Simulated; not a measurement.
Starting geometry of a relaxation of a model of amorphous Si$_{24}$O$_{48}$H$_{2}$, as a machine-learned potential (CHGNet) left it. It is a model cell: composition and starting density were chosen by hand, and all elements were melted together. Formal charges leave 2 electrons over.

```
HO24Si12
1.0
   10.31783     0.00000     0.00000
    0.00000    10.31783     0.00000
    0.00000     0.00000    10.31783
Si O H
24 48 2
Cartesian
  5.63736   9.30541   4.65258
  3.49724   0.52384   6.10421
  5.88612  10.08735   7.39884
  1.72998   6.21982   1.77903
  5.90448   9.93758   1.73698
  2.44815   9.90386   8.68268
  1.52200   3.73668   8.36890
  9.20203   7.76969   5.44723
 10.06194   5.54870  10.09632
  3.33366   5.32073   6.46233
  8.79307   3.52571   1.61571
  7.94472  10.14770   9.71297
  3.45826   2.13390   9.97248
  5.90833   2.51883   1.36362
  8.51311   0.22899   5.56117
  2.41659   3.18384   4.88245
  8.35992   7.37614   8.40680
  3.77377   7.97378   0.29724
  1.31570   6.00033   4.77776
  1.62267   3.08067   1.96102
  5.35025   7.04312   8.22618
  6.65670   4.49742   3.30759
  6.57092   6.61464   4.46975
 10.08971   1.14228   8.25539
  3.51163   0.61489   9.39014
  0.54060   6.60376   0.73150
  8.10862   7.04902   4.47583
  2.34529   2.14888   0.84311
  8.49312   8.64596   9.41397
  8.59378   7.99679   6.92843
  8.17374   1.42966   4.52857
  8.86630   4.79951   0.60296
  0.43602   2.58989   7.87265
  4.94651   2.69652   0.06318
  4.74909   7.01207   9.73459
  8.19844   4.09925   3.06386
  6.91257   6.63485   8.37764
  0.16792   6.82158   5.58690
  9.31690   9.30920   4.87085
  2.32451   2.60966   3.35932
  5.43297   1.13271   2.06706
  9.22850   0.67948   6.92749
  4.70694   9.07918   1.06141
  6.79534   0.24440   8.60816
  9.04689   1.02957   9.52934
  5.28388   8.59307   7.61420
  6.38941   5.01668   4.84032
  2.64249   8.55842   9.58415
  3.09022   7.06407   1.45713
  7.53342   2.57755   1.09332
  0.90888   0.07691   8.72388
  7.26132  10.01338   0.85756
  6.42296   6.21621   2.74304
  1.18539   4.33393   4.88075
  6.33182   9.33284   3.20383
  4.20861  10.05288   4.81076
  4.85877   0.94214   6.95892
  0.79715   4.41475   9.63608
  1.20206   6.57115   3.26573
  4.57873   5.95939   7.29018
  5.55403   3.67970   2.48870
  2.48928   1.74487   5.73167
  2.75629   6.44385   5.41782
  2.94618   3.06915   8.75930
 10.28293   2.89729   1.90340
  9.48191   6.28539   8.78097
  2.01091   4.92977   7.37243
  5.52696   7.70818   5.01887
  3.70739   3.99887   5.52625
  6.80041   9.92048   5.86158
  2.74538   9.75484   7.06760
  2.07409   4.63062   1.72491
  5.55941   6.39450   2.29863
  8.57967   2.30040   4.71131
```

Calculation: PBE, scalar-relativistic without spin-orbit coupling (plane waves to 420 eV, PAW). Sampling: the zone centre alone; Fermi-Dirac width 0.02 eV; no spin polarisation. The cell may change its shape at fixed volume.

Cut-offs for bonds: Si-Si 2.60 Å, Si-O 1.90 Å, Si-H 1.70 Å, O-O 1.58 Å, O-H 1.16 Å, H-H 0.90 Å. Two cations that share two anions don't count as bonded, nor two that share one unless they lie closer than Si-Si 2.38 Å.

### Question
What does the relaxation do?

### Answer
The energy falls by 78 meV/atom in 52 steps, and the largest force component goes from 0.45 to 0.013 eV/Å. The run converged. Stress components of up to 1.6 GPa stay. Mean coordination at one set of cut-offs (metal atoms count anions alone where O, N, F or Cl are present): Si 4.00 to 3.92, O 2.04 to 2.00, H 1.00 to 1.00. A later run seeded with moments lost them.

### Question
How do the atoms move (Å, apart from the cell's own change and a common shift)?

### Answer

```csv
atom,dx,dy,dz
Si1,-1.66,-0.66,-0.84
H73,1.43,1.18,0.05
O55,0.72,-0.65,-0.86
O56,-1.08,-0.56,0.17
O66,-0.45,0.58,0.95
O29,-0.27,0.47,-0.99
O30,0.70,-0.78,0.21
O27,-0.58,0.36,0.80
O64,-0.01,0.51,0.88
O58,0.12,0.94,-0.22
O38,-0.40,-0.15,-0.83
O68,-0.59,-0.29,-0.42
O33,0.05,0.33,0.65
O44,-0.53,0.41,-0.23
Si12,-0.35,0.32,-0.52
O59,0.67,-0.12,0.05
O39,0.18,-0.02,0.64
O57,-0.25,-0.11,-0.60
H74,0.62,0.04,-0.06
O52,-0.04,0.01,-0.61
O70,0.33,0.40,0.29
O45,-0.34,0.38,-0.30
O42,0.33,0.48,0.01
Si5,0.29,-0.34,-0.36
Si7,0.12,0.37,0.40
O41,0.32,-0.43,0.08
O26,-0.06,0.09,0.53
O31,0.51,0.05,0.07
O63,-0.42,0.01,0.29
Si2,-0.45,-0.24,-0.02
O35,-0.15,-0.03,-0.47
O49,0.13,-0.27,-0.36
O28,0.14,-0.33,0.28
O32,0.36,-0.27,0.04
Si9,0.00,0.29,0.32
O34,0.12,-0.16,0.38
O65,0.10,-0.37,0.18
O61,0.23,-0.27,0.23
O71,-0.30,0.06,0.27
Si14,0.17,-0.25,0.28
Si3,-0.03,0.17,-0.37
O43,0.13,-0.18,-0.34
O62,-0.38,-0.08,-0.01
Si15,0.20,0.19,0.26
O67,0.23,-0.28,0.07
O51,-0.19,0.15,0.29
Si13,0.04,0.05,0.32
Si20,0.11,-0.27,0.14
Si24,-0.05,0.28,0.14
O25,-0.10,0.28,-0.10
O46,0.02,0.06,-0.30
Si18,0.02,-0.14,-0.27
O60,0.07,-0.01,-0.29
O53,0.16,-0.05,0.24
Si21,-0.01,0.05,-0.29
O50,0.15,-0.17,0.17
Si8,-0.09,-0.12,0.23
Si11,0.18,-0.16,0.14
Si6,-0.16,0.14,0.14
O54,-0.16,-0.13,-0.15
O36,0.25,-0.01,-0.03
Si23,-0.23,-0.05,0.01
O37,0.02,0.01,-0.24
Si4,0.19,-0.10,0.06
Si22,0.21,-0.01,0.06
O40,0.15,-0.12,0.09
O72,-0.07,-0.20,-0.02
O47,0.12,-0.17,-0.01
Si19,-0.10,-0.07,-0.15
Si16,-0.10,-0.12,-0.03
O48,-0.11,0.08,0.07
O69,-0.11,0.00,-0.09
Si17,0.02,0.08,-0.06
Si10,-0.06,-0.05,-0.05
```
